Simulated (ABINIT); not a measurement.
ABINIT run on CsCaBr3 (Pm-3m, 5 atoms in the cell): self-consistent single point.

Method: LDA (PW92), norm-conserving pseudopotentials (PseudoDojo nc-sr-04 LDA standard) (plane waves; ABINIT 10.0.3).

```yaml
crystal:
  lattice:
    - [5.58365, 0.00000, 0.00000]
    - [0.00000, 5.58365, 0.00000]
    - [0.00000, 0.00000, 5.58365]
  atoms:
    - { symbol: Cs, position: [0.00000, 0.00000, 0.00000] }
    - { symbol: Ca, position: [0.50000, 0.50000, 0.50000] }
    - { symbol: Br, position: [0.50000, 0.00000, 0.50000] }
    - { symbol: Br, position: [0.00000, 0.50000, 0.50000] }
    - { symbol: Br, position: [0.50000, 0.50000, 0.00000] }
```

Reference input (self-consistent single point, DFT, PBEsol, plane waves, norm-conserving pseudopotentials (PseudoDojo nc-sr-04 PBEsol standard)): pseudos = [Cs.upf, Ca.upf, Br.upf]; ecut = 34 Ha; occopt = 1; ngkpt = 3 3 3; nshiftk = 1; shiftk = 0 0 0; potentials = PseudoDojo nc-sr-04 PBEsol standard; nband = 22; kptopt = 1; nstep = 80; tolvrs = 1e-12. This run's input differs from it in these lines:

```diff
@@ -1,2 +1,2 @@
-# CsCaBr3, PseudoDojo nc-sr-04 PBEsol standard
+# CsCaBr3, PseudoDojo nc-sr-04 LDA standard
 pp_dirpath "./"
@@ -19,3 +19,3 @@
       Angstrom
-ecut 34 Ha
+ecut 36 Ha
 occopt 1
```

Its files differ too (potentials: PseudoDojo nc-sr-04 PBEsol standard → PseudoDojo nc-sr-04 LDA standard).

Output (repeated stretches shortened):

```
--- !BeginCycle
solver: {iscf: 7, nstep: 80, nline: 4, wfoptalg: 0, }
tolerances: {tolvrs: 1.00E-12, }
...

     iter   Etot(hartree)      deltaE(h)  residm     vres2
 ETOT  1  -109.78091572986    -1.098E+02 6.188E-02 1.578E+02
 ETOT  2  -109.82685464063    -4.594E-02 7.941E-03 4.313E+01
 ETOT  3  -109.82870688690    -1.852E-03 3.029E-03 1.507E+01
 ETOT  4  -109.82915152631    -4.446E-04 1.254E-03 3.161E-01
 ETOT  5  -109.82917617674    -2.465E-05 1.065E-03 2.152E-02
   [... 5 lines left out ...]
 ETOT 11  -109.82917764303    -9.933E-12 1.224E-04 1.731E-09
 ETOT 12  -109.82917764302     1.297E-11 1.369E-04 3.026E-10
 ETOT 13  -109.82917764302    -5.386E-12 8.211E-05 5.611E-12
 ETOT 14  -109.82917764302     2.132E-12 9.022E-05 4.000E-13
 At SCF step   14       vres2   =  4.00E-13 < tolvrs=  1.00E-12 =>converged.

 Cartesian components of stress tensor (hartree/bohr^3)
  sigma(1 1)=  2.61355604E-05  sigma(3 2)=  0.00000000E+00
  sigma(2 2)=  2.61355604E-05  sigma(3 1)=  0.00000000E+00
  sigma(3 3)=  2.61355604E-05  sigma(2 1)=  0.00000000E+00

 ----iterations are completed or convergence reached----

 reduced coordinates (array xred) for    5 atoms
       0.000000000000      0.000000000000      0.000000000000
       0.500000000000      0.500000000000      0.500000000000
       0.500000000000      0.000000000000      0.500000000000
       0.000000000000      0.500000000000      0.500000000000
       0.500000000000      0.500000000000      0.000000000000
 cartesian forces (eV/Angstrom) at end:
    1     -0.00000000000000    -0.00000000000000    -0.00000000000000
   [... lines left out ...]
 Fermi (or HOMO) energy (hartree) =   0.03210   Average Vxc (hartree)=  -0.31741
   [... lines left out ...]
total_energy        : -1.09829177643023E+02
total_energy_eV     : -2.98860391187242E+03
band_energy         : -1.21149215040942E+01
...

-Cartesian components of stress tensor (GPa)         [Pressure= -7.6893E-01 GPa]
- sigma(1 1)=  7.68934605E-01  sigma(3 2)=  0.00000000E+00
- sigma(2 2)=  7.68934605E-01  sigma(3 1)=  0.00000000E+00
- sigma(3 3)=  7.68934605E-01  sigma(2 1)=  0.00000000E+00

 Calculation completed.
```

The run converged in 14 iterations. Against the reference run the pressure goes from 0.71 to -0.77 GPa and the gap on the mesh goes from 4.663 to 4.449 eV.

The starting cell comes from a database of computed structures (which also holds hypothetical and non-ambient phases and stackings), without a prior relaxation at this level. Its lattice was rescaled by a random factor within 2.5 % of one.

Cost on one core of a shared machine: roughly 50 s.
